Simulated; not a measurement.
**Unnamed-code run on a (111) slab of Pd (cut from a parent of space group no. 225; 5 atoms in the cell): self-consistent single point**

Method: PBE (plane waves, PAW; the unnamed code).

Input as run:

Unnamed-code input:
```yaml
# Pd
crystal:
  lattice:
    - [2.758897, 0.000000, 0.000000]
    - [1.379449, 2.389275, 0.000000]
    - [0.000000, 0.000000, 23.010483]
  atoms:
    - { symbol: Pd, position: [0.333333, 0.333333, 0.304209] }
    - { symbol: Pd, position: [0.666667, 0.666667, 0.402107] }
    - { symbol: Pd, position: [0.000000, 0.000000, 0.500002] }
    - { symbol: Pd, position: [0.333333, 0.333333, 0.597897] }
    - { symbol: Pd, position: [0.666667, 0.666667, 0.695791] }
basis:
  ecutwfc: 420.0
kpoints:
  mp_grid: { grid: [12, 12, 1] }
hamiltonian:
  xc: pbe
  pseudopotentials: { kind: paw }
scf:
  occupations: { method: fermi_dirac, width: 0.1 }
output:
  forces: true
  eigenvalues: true
  stress: true
```

Output (repeated stretches shortened):

```
WARN the atoms were moved onto the symmetric positions of the space group found under crystal.symmetry.tolerance 1.0e-5 (fractional …
WARN dft: RAYON_NUM_THREADS=1 ignored (pool sized by the plan → 1); use --threads N
Pseudopotentials: kind: paw
Pseudopotential: Pd, paw, valence charge 18
Crystal: 5 atoms, lattice volume = 151.680 Å³
Basis set: ecut = 420 eV, 2963 PW (Γ), exchange–correlation on 40×40×320 points (8 copies of the dense FFT grid, shifted against one another)
Bands: 54, of which v1, the nominal top of the filled ones, is band 45 counted from 1 (44 counted from 0)
Symmetry: 12 space group operations
Space group: P-3m1 (ITA 164), of the structure as read, at distance tolerance 5.3e-5 Å
k-points: 19 of 144
Initial density: superposition of atomic densities (neutral atoms: chi_scale 0, normalization atom), corrected by the library's trained network
Initial wavefunctions: pseudopotential atomic-orbital guess
Eigensolver: davidson
Functional: x = pbe(κ = 0.804, μ = 0.2195149727645171), c = pbe(β = 0.06672455060314922)
SCF iter   1: F=—  HF=-34863.351068 eV  |F-HF|=—  |Δ(HF+E_count)|=         —  Δρ=1.34e-2  dr2=2.56e0  ethr=1.77e-3  ⟨swp⟩=7.8  Hψ=4208  notcnv=0  defer=3
all-band conjugate gradients solve this SCF's bands
preconditioner: auto → LDOS
SCF iter   2: F=—  HF=-34863.322623 eV  |F-HF|=—  |Δ(HF+E_count)|=   2.84e-2  Δρ=7.28e-3  dr2=2.76e-1  ethr=1.77e-3  ⟨swp⟩=2.4  Hψ=1271  notcnv=0  defer=19
SCF iter   3: F=—  HF=-34863.316183 eV  |F-HF|=—  |Δ(HF+E_count)|=   6.44e-3  Δρ=2.82e-3  dr2=1.26e-1  ethr=3.06e-4  ⟨swp⟩=1.9  Hψ=1060  notcnv=0  defer=25
SCF iter   4: F=—  HF=-34863.314438 eV  |F-HF|=—  |Δ(HF+E_count)|=   1.75e-3  Δρ=5.61e-4  dr2=9.68e-4  ethr=1.40e-4  ⟨swp⟩=1.5  Hψ=1023  notcnv=0  defer=25
SCF iter   5: F=—  HF=-34863.314768 eV  |F-HF|=—  |Δ(HF+E_count)|=   3.30e-4  Δρ=1.87e-4  dr2=1.07e-4  ethr=1.08e-6  ⟨swp⟩=2.3  Hψ=1634  notcnv=0  defer=25
SCF iter   6: F=—  HF=-34863.314794 eV  |F-HF|=—  |Δ(HF+E_count)|=   2.61e-5  Δρ=7.43e-5  dr2=9.87e-6  ethr=1.19e-7  ⟨swp⟩=2.8  Hψ=1951  notcnv=0  defer=25
SCF iter   7: F=—  HF=-34863.314789 eV  |F-HF|=—  |Δ(HF+E_count)|=   5.32e-6  Δρ=2.72e-5  dr2=2.53e-6  ethr=1.10e-8  ⟨swp⟩=2.0  Hψ=1513  notcnv=0  defer=21
SCF iter   8: F=—  HF=-34863.314790 eV  |F-HF|=—  |Δ(HF+E_count)|=   8.52e-7  Δρ=1.92e-5  dr2=1.18e-6  ethr=2.82e-9  ⟨swp⟩=1.9  Hψ=1245  notcnv=0  defer=21
SCF iter   9: F=—  HF=-34863.314790 eV  |F-HF|=—  |Δ(HF+E_count)|=   2.62e-7  Δρ=8.45e-6  dr2=3.01e-7  ethr=1.31e-9  ⟨swp⟩=1.6  Hψ=1163  notcnv=0  defer=21
SCF iter  10: F=-34863.314790 eV  HF=-34863.314790 eV  |F-HF|=7.52e-9  |Δ(HF+E_count)|=   5.56e-8  Δρ=1.94e-6  dr2=9.29e-9  ethr=1.11e-10  ⟨swp⟩=12.6  Hψ=4222  notcnv=0
SCF 1 converged in 10 iterations: F = -34863.314790 eV  dr2 = 9.29e-9
SCF converged after 10 iterations
Free energy (F): -34863.314790 eV
Harris-Foulkes:  -34863.314790 eV  (|F-HF|=7.52e-9)
Internal energy: -34862.975697 eV  (E = F + TS)
E sigma→0 (E₀):  -34863.145243 eV
Entropy (-TS):   -0.339093 eV (-67.819 meV/atom)
Fermi energy:    6.956189 eV
--- Per-component energies (eV) ---
  E_band       = -1823.447543
  E_kinetic    = 2567.802584
  E_local      = -123077.780341  (includes V_loc(G=0)·N_el)
  E_nonlocal   = 1086.948534
  E_hartree    = 60151.864960
  E_xc         = -841.767095
  E_vxc        = -1055.810758  (∫ρ·V_xc dr)
  E_paw        = -18751.917916  (= ΣΔE_a)
  E_vpaw       = -1648.345918  (= ΣTr[D̂ρ^β])
  E_aug_tail   = 0.001132  (compensation charges beyond the density's cutoff)
  E_ewald      = 44001.872445
  E_smearing   = -0.339093  (= −TS)
  E_closure    = 0.000000  (closes the sum)
  Σ components = -34863.314790   (vs F -34863.314790, Δ=0.00e0)
--- Forces (eV/Å), atoms counted from 1 ---
  atom   1  Pd     0.00000000    -0.00000000    -0.24229078
  atom   2  Pd     0.00000000    -0.00000000     0.04427531
  atom   3  Pd    -0.00000000     0.00000000     0.00000000
  atom   4  Pd    -0.00000000     0.00000000    -0.04427531
  atom   5  Pd    -0.00000000     0.00000000     0.24229078
  max |Σ_I F_I| component: 2.89e-18 eV/Å
--- Stress (GPa, compression-positive) ---
        0.633462       0.000000       0.000000
       -0.000000       0.633462       0.000000
        0.000000       0.000000       2.094614
  P = ⅓ Tr σ = 1.1205 GPa (11.205 kbar)
  The stress holds the Pulay correction. Without it, at fixed plane waves, as pw.x and ABINIT print it: P = 1.0877 GPa
--- Band table (eV; the first three rows and the last of 19) ---
  k-point 0: bands = ["-77.1838", "-77.1316", "-77.1249", "-76.7689", "-76.7689", "-43.0417", "-42.8843", "-42.7611", "-42.7413", "-42.7413", "-42.6922", "-42.6922", "-42.6836", "-42.6836", "-42.4123", "-42.4123", "-42.4123", "-42.4123", "-42.3343", [...]
  k-point 1: bands = ["-77.1811", "-77.1292", "-77.1229", "-76.7666", "-76.7666", "-43.0352", "-42.8842", "-42.7673", "-42.7580", "-42.7472", "-42.7089", "-42.7044", "-42.6973", "-42.6880", "-42.4327", "-42.4326", "-42.4173", "-42.4173", "-42.3322", [...]
  k-point 2: bands = ["-77.1736", "-77.1227", "-77.1174", "-76.7602", "-76.7602", "-43.0177", "-42.8911", "-42.8067", "-42.7878", "-42.7632", "-42.7630", "-42.7379", "-42.7114", "-42.7001", "-42.4876", "-42.4874", "-42.4310", "-42.4310", "-42.3267", [...]
  k-point 18: bands = ["-77.1375", "-77.0916", "-77.0916", "-76.7295", "-76.7295", "-42.9807", "-42.9807", "-42.9730", "-42.9090", "-42.9019", "-42.9019", "-42.8120", "-42.8120", "-42.8093", "-42.6246", "-42.6243", "-42.6119", "-42.6119", [...]
```

The run converged in 10 iterations.

The starting cell has typed, rounded lattice constants, without a prior relaxation at this level. The slab is cut from that crystal, and its faces are unrelaxed. Its lattice was rescaled by up to half a per cent. Spin polarisation is off.
